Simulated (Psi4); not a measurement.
Psi4 1.11, CCSD(T)/def2-svp, cc_type df, scf_type df, freeze_core True: ethylenediamine (NCCN), 12 atoms. The geometry is a generated start, not checked to be a minimum at this level.

| Item | Value |
|---|---|
| task | energy |
| basis | def2-svp |
| memory | 7 GB |
| cc_type | df |
| scf_type | df |
| freeze_core | true |
| guess | auto, which took SAD (default) |
| diis_max_vecs | 10 (default) |
| scf_initial_accelerator | adiis (default) |
| e_convergence | 1e-08 (default) |
| d_convergence | 1e-08 (default) |
| basis functions (reference run) | 96 |

```xyz
12

N      1.8192     0.3288    -0.2468
C      0.5964     0.0555     0.4897
C     -0.5330    -0.2916    -0.4789
N     -1.7471    -0.5902     0.2632
H      2.5751     0.5415     0.3964
H      1.6930     1.1377    -0.8502
H      0.2693     0.8967     1.1262
H      0.7784    -0.8025     1.1404
H     -0.2525    -1.1833    -1.0444
H     -0.6505     0.5386    -1.1990
H     -2.4904    -0.8617    -0.3703
H     -2.0580     0.2306     0.7738
```
Charge 0, spin multiplicity 1.

Yardstick: the run with method = ccsd(t), which is not proven converged either. Each setting ran once; only counts and results are compared.

Settings tried, all else as in the reference:
- method = fno-ccsd(t), occ_tolerance = 0.003
- method = fno-ccsd(t), occ_tolerance = 0.001
- method = fno-ccsd(t), occ_tolerance = 3e-05
- method = fno-ccsd(t), occ_tolerance = 0.0001
- method = fno-ccsd(t), occ_tolerance = 0.0003

Which settings reproduce the reference to 0.10 meV/atom in energy?

Within it: method = fno-ccsd(t), occ_tolerance = 3e-05; method = fno-ccsd(t), occ_tolerance = 0.0001. Outside: method = fno-ccsd(t), occ_tolerance = 0.0003; method = fno-ccsd(t), occ_tolerance = 0.001; method = fno-ccsd(t), occ_tolerance = 0.003.

| setting | virtual orbitals kept | energy against the reference |
|---|---|---|
| the reference | — | — |
| method = fno-ccsd(t), occ_tolerance = 3e-05 | 79 | under 0.001 meV/atom |
| method = fno-ccsd(t), occ_tolerance = 0.0001 | 76 | −0.0049 meV/atom |
| method = fno-ccsd(t), occ_tolerance = 0.0003 | 68 | +1.0 meV/atom |
| method = fno-ccsd(t), occ_tolerance = 0.001 | 43 | +22 meV/atom |
| method = fno-ccsd(t), occ_tolerance = 0.003 | 28 | +51 meV/atom |

Total energies are compared; such shifts often cancel in part in energy differences. The FNO energies hold the MP2 energy of the dropped orbitals. Also tried and not ranked: method = fno-ccsd(t), occ_tolerance = 1e-05 (same energy as a listed run); method = fno-ccsd(t), occ_tolerance = 1e-06 (same energy as a listed run). The tolerance is a choice made for this comparison.
